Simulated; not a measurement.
Start of a relaxation of (GaN)2/(VN)14 rock salt (110) superlattice on VN (GaN held in this type, which need not be the stable form) (the substrate's cell is 0.1 % off cubic on its mesh, so the two in-plane strains differ):

```xyz
32
Lattice="2.9095 0.0000 0.0000 0.0000 4.1206 0.0000 0.0000 0.0000 23.4433" Properties=species:S:1:pos:R:3 pbc="T T T"
Ga     0.0000     0.0000     0.0000
N      0.0000     2.0603     0.0000
Ga     1.4547     2.0603     1.5386
N      1.4547     0.0000     1.5386
V      0.0000     0.0000     3.0352
N      0.0000     2.0603     3.0352
V      1.4547     2.0603     4.4899
N      1.4547     0.0000     4.4899
V      0.0000     0.0000     5.9447
N      0.0000     2.0603     5.9447
V      1.4547     2.0603     7.3994
N      1.4547     0.0000     7.3994
V      0.0000     0.0000     8.8541
N      0.0000     2.0603     8.8541
V      1.4547     2.0603    10.3088
N      1.4547     0.0000    10.3088
V      0.0000     0.0000    11.7636
N      0.0000     2.0603    11.7636
V      1.4547     2.0603    13.2183
N      1.4547     0.0000    13.2183
V      0.0000     0.0000    14.6730
N      0.0000     2.0603    14.6730
V      1.4547     2.0603    16.1278
N      1.4547     0.0000    16.1278
V      0.0000     0.0000    17.5825
N      0.0000     2.0603    17.5825
V      1.4547     2.0603    19.0372
N      1.4547     0.0000    19.0372
V      0.0000     0.0000    20.4920
N      0.0000     2.0603    20.4920
V      1.4547     2.0603    21.9467
N      1.4547     0.0000    21.9467
```

Computed with PBE (plane waves to 420 eV, PAW). Spin–orbit coupling is left out; the runs are not spin-polarised. Its k-point mesh 13×9×2, Fermi–Dirac width 0.05 eV.

Held fixed: cell quantities a, b, angles; free forces relaxed under 0.02 eV/Å.

**Question.** What does it relax into, and how much energy is released?

**Answer.** The energy falls by 0.606 eV, and the end has space group Pmmn, which the start had and the run cannot lower.

```xyz
32
Lattice="2.9095 0.0000 0.0000 0.0000 4.1206 0.0000 0.0000 0.0000 23.6231" Properties=species:S:1:pos:R:3 pbc="T T T"
Ga     0.0000     0.0000     0.0746
N      0.0000     2.0603    -0.0558
Ga     1.4547     2.0603     1.4758
N      1.4547     0.0000     1.6062
V      0.0000     0.0000     3.2583
N      0.0000     2.0603     3.0101
V      1.4547     2.0603     4.4956
N      1.4547     0.0000     4.6392
V      0.0000     0.0000     6.0971
N      0.0000     2.0603     5.9885
V      1.4547     2.0603     7.4472
N      1.4547     0.0000     7.5159
V      0.0000     0.0000     8.9665
N      0.0000     2.0603     8.9418
V      1.4547     2.0603    10.4194
N      1.4547     0.0000    10.3921
V      0.0000     0.0000    11.8123
N      0.0000     2.0603    11.8823
V      1.4547     2.0603    13.3612
N      1.4547     0.0000    13.2912
V      0.0000     0.0000    14.7540
N      0.0000     2.0603    14.7814
V      1.4547     2.0603    16.2069
N      1.4547     0.0000    16.2317
V      0.0000     0.0000    17.7263
N      0.0000     2.0603    17.6576
V      1.4547     2.0603    19.0763
N      1.4547     0.0000    19.1849
V      0.0000     0.0000    20.6779
N      0.0000     2.0603    20.5343
V      1.4547     2.0603    21.9152
N      1.4547     0.0000    22.1634
```
